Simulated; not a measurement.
**Point defect Ca on the Zr site (Ca_Zr) in metastable polar orthorhombic ZrO2**

Level of theory: PBE, PAW (plane waves to 420 eV). A supercell of 96 sites (2×2×2 repeats of a cell of 12 atoms) was used; the energies come from a 2×2×2 shifted sampling of its zone. Site at the start: the Zr site. Finite-size correction: monopole term and site-potential alignment. Dielectric constants: PBE linear response of the host. A cell of this size leaves errors of a few tenths of an eV.  Spin–orbit coupling is left out. Each state is the lowest found from its start.

Formation energies E_f are given with the Fermi level at the valence-band maximum. Chemical conditions: O-rich (Δμ(Zr) = -10.19 eV, Δμ(Ca) = -5.89 eV, bounded by rock-salt CaO; only phases computed here count, gases as isolated molecules at 0 K); Zr-rich (Δμ(Zr) = 0.00 eV, Δμ(Ca) = -0.80 eV, bounded by rock-salt CaO; only phases computed here count, gases as isolated molecules at 0 K). Reference phases: Ca: fcc Ca, Zr: hcp Zr.

Charges with a result: +1, 0, −1, −2. Others weren't obtained, and one of them could lie lower, also by skipping a charge.

```csv
charge,moment (μB),point group,largest move off a lattice site (Å),image correction with alignment (eV),"E_f, O-rich (eV)","E_f, Zr-rich (eV)"
+1*,3.0,–,0.22,–,–,–
0†,not spin-polarised,–,0.23,0.00,1.95,7.04
−1*,1.0,C1,0.23,–,–,–
−2,not spin-polarised,C1,0.23,0.45,1.94,7.03
```

* At this level the carrier isn't localised at the defect: at charge +1 holes occupy the valence band; at charge −1 holes occupy the valence band. PBE tends to spread holes on oxygen too widely, so this doesn't show that the acceptor is shallow, and this cell gives such a state no level.

† Not settled in this cell, so no level is given: charge 0: a level filled in part, carriers not clearly localised, level within 0.1 eV of a band edge or past it. Charge 0 was run only without spin polarisation; a state with its two holes' spins parallel wasn't tried and may lie lower.

Point groups are those of the whole cell at tolerances of 0.03 and 0.1 Å ("near" where only the looser one holds); none is given for unsettled states.

Starting moments that weren't kept: charge +1 began with 1 μB and ended with 3.0.

Flagged in the runs: a host whose relaxation on this sampling wasn't shown to rest, a strain field that reaches the edge of the cell.

All states together cost roughly 4 core-hours.
